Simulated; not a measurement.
# A short convergence ladder for Fe3Pt (Pm-3m, 4 atoms in the cell)

```
Fe3Pt
1.0
    3.73210     0.00000     0.00000
    0.00000     3.73210     0.00000
    0.00000     0.00000     3.73210
Fe Pt
3 1
Direct
  0.00000   0.50000   0.50000
  0.50000   0.00000   0.50000
  0.50000   0.50000   0.00000
  0.00000   0.00000   0.00000
```
Moments meant for the start (each program seeds them in its own way; μB, in the order of the atoms Fe Fe Fe Pt): 4.0 4.0 4.0 1.0.

Base method: LDA (PW92), default PAW files made with PBE (plane waves).

Base settings: basis.ecutwfc = 420 eV; kpoints.mp_grid.grid = 9 9 9; hamiltonian.xc = lda; hamiltonian.pseudopotentials = {kind: paw} (the program's default PAW files); magnetization.spin_polarized = true; scf.occupations.method = fermi_dirac; scf.occupations.width = 0.1 eV.

Core times come from one kind of shared machine, to one figure; runs under 30 s give none.

**The force threshold of a relaxation**

On Fe₃Pt (P4mm, 4 atoms in the cell): one atom moved by 0.15 angstrom.

In this ladder: relax = atoms.

The mesh stays at the base's, so the ladder's end is converged at best in this setting alone.

Only quantities that move along the ladder and can be compared are tabulated.

| relax.f_tol | largest force left (eV/Å) | relaxation steps | core time / last (rough) |
|---|---|---|---|
| 0.2 eV/Å | 0.0101 | 3 | 0.6 |
| 0.1 eV/Å | 0.0101 | 4 | 0.7 |
| 0.05 eV/Å | 0.0101 | 4 | 0.7 |
| 0.03 eV/Å | 0.0101 | 4 | 0.7 |
| 0.02 eV/Å | 0.0101 | 4 | 0.7 |
| 0.01 eV/Å | 0.0003 | 5 | 0.8 |
| 0.005 eV/Å | 0.0003 | 5 | 0.9 |
| 0.002 eV/Å | 0.0002 | 5 | 0.9 |
| 0.001 eV/Å | 0.0002 | 6 | 1 |

Coarsest relax.f_tol that holds the largest force left within 0.005 eV/Å of the last step, with all finer ones: 0.01 eV/Å; the step before is off by 0.0099 eV/Å.

On the base run: the starting cell comes from a database of computed structures (which also holds hypothetical and non-ambient phases and stackings), without a prior relaxation at this level. Its lattice was rescaled by up to half a per cent. The magnetic order is the one reached from the typed start; others were not searched systematically. In the base run, with a pressure of about -16 GPa the cell is away from its equilibrium volume at this level.

Keys are those of the program.
